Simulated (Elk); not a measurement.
## Short convergence ladders for WC (P3m1, 2 atoms in the cell)

```yaml
crystal:
  lattice:
    - [1.46227, -2.53274, 0.00000]
    - [1.46227, 2.53274, 0.00000]
    - [0.00000, 0.00000, 2.85420]
  atoms:
    - { symbol: W, position: [0.00000, 0.00000, 0.01752] }
    - { symbol: C, position: [0.33333, 0.66667, 0.50000] }
```

Base method: LDA (PW92), all-electron FP-LAPW, Elk's shipped species files, default APW+lo basis (Elk).

Base settings: xctype = 3; rgkmax = 7; stype = 3; swidth = 0.00367493 Ha; ngridk = 5 5 4; rmtscf = 0.84.

**The density cutoff**

The second cell is the first with its lattice scaled by 0.98.

The mesh stays at the base's, so the ladder's end is converged at best in this setting alone.

Only quantities that move along the ladder and can be compared are tabulated.

```csv
gmaxvr,free energy less the last step's (meV/atom),energy of the compressed cell less the first (meV/atom)
7.2 1/bohr,70.76,-16.87
8.1 1/bohr,-12.18,-7.80
8.9 1/bohr,-20.24,-2.74
10.2 1/bohr,-1.61,-5.03
11.5 1/bohr,-0.64,-4.73
12.6 1/bohr,-1.61,-4.56
14.5 1/bohr,0.00,-4.15
```

Coarsest gmaxvr that holds the energy of the compressed cell less the first within 2 meV/atom of the last step, with all finer ones: 8.9 1/bohr; the step before is off by 3.7 meV/atom.

Coarsest gmaxvr that holds the free energy within 5 meV/atom of the last step, with all finer ones: 10.2 1/bohr; the step before is off by 20 meV/atom.

**The setting lmaxapw**

The mesh stays at the base's, so the ladder's end is converged at best in this setting alone.

Only quantities that move along the ladder and can be compared are tabulated.

| lmaxapw | free energy less the last step's (meV/atom) |
|---|---|
| 6 | -40.46 |
| 7 | -17.05 |
| 9 | -1.78 |
| 10 | -0.43 |
| 12 | -0.04 |
| 14 | 0.00 |

Coarsest lmaxapw that holds the free energy within 0.5 meV/atom of the last step, with all finer ones: 10; the step before is off by 1.8 meV/atom.

On the base run: the starting cell has typed, rounded lattice constants, without a prior relaxation at this level. Its lattice was rescaled by up to half a per cent. One atom was moved a little off its site on purpose. Spin polarisation is off. Values depend on the basis (sphere radii, cutoffs, local orbitals), which need not be converged. Without a gap this mesh is coarse (it stands for a supercell whose shortest vector is 11 Å).

Left out of this page: 2 runs of the series outside the window shown, repeating another row's setting, or not comparable.
